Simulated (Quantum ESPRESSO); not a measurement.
Density of states of Ga2O3 (R-3c, 10 atoms in the cell).

```
CELL_PARAMETERS angstrom
      2.52444    -1.45748     4.52973
      0.00000     2.91497     4.52973
     -2.52444    -1.45748     4.52973
ATOMIC_POSITIONS crystal
  Ga 0.85559 0.85559 0.85559
  Ga 0.14441 0.14441 0.14441
  Ga 0.64441 0.64441 0.64441
  Ga 0.35559 0.35559 0.35559
  O  0.75000 0.44684 0.05316
  O  0.25000 0.55316 0.94684
  O  0.05316 0.75000 0.44684
  O  0.94684 0.25000 0.55316
  O  0.44684 0.05316 0.75000
  O  0.55316 0.94684 0.25000
```

Computed with LDA (PZ), GBRV 1.5 ultrasoft (LDA) pseudopotentials (plane waves; Quantum ESPRESSO).

SCF settings: ecutwfc = 50 Ry; ecutrho = 250 Ry; occupations = fixed; potentials = {Ga: ga_lda_v1.4.uspp.F.UPF, O: o_lda_v1.2.uspp.F.UPF}; K_POINTS = automatic 4 4 4 1 1 1; nbnd = 64; conv_thr = 1e-10 Ry; mixing_beta = 0.4. Keys of the DOS step: nscf.calculation = nscf; nscf.verbosity = high; nscf.occupations = tetrahedra_lin; nscf.nbnd = 67; nscf.startingwfc = random; nscf.diago_thr_init = 1e-06; nscf.diagonalization = cg; nscf.K_POINTS = automatic 6 6 6 0 0 0; dos.x.fildos = dos.dat; dos.x.Emin = -15 eV; dos.x.Emax = 30 eV; dos.x.DeltaE = 0.1 eV.

The starting cell comes from a database of computed structures (which also holds hypothetical and non-ambient phases and stackings), without a prior relaxation at this level. Its lattice was rescaled by a random factor within 2.5 % of one.

Total DOS (both spins), as means of the tabulated values in each energy bin; the zero is the program's Fermi level or highest filled level, and the curve is cut to this window:

```tsv
E (eV)	states/eV/cell
-7.80	1.37
-7.40	4.89
-7.00	3.56
-6.60	3.58
-6.20	1.88
-5.80	3.09
-5.40	2.30
-5.00	7.10
-4.60	3.16
-4.20	4.86
-3.80	4.87
-3.40	6.17
-3.00	4.45
-2.60	7.34
-2.20	11.4
-1.80	8.39
-1.40	11.5
-1.00	0.00
-0.60	0.00
-0.20	0.00
0.20	0.00
0.60	0.00
1.00	0.00
1.40	0.00
1.80	0.04
2.20	0.12
2.60	0.19
3.00	0.27
3.40	0.40
3.80	0.58
4.20	0.91
```

The gap on the 6 6 6 mesh of the DOS step is 2.41 eV.
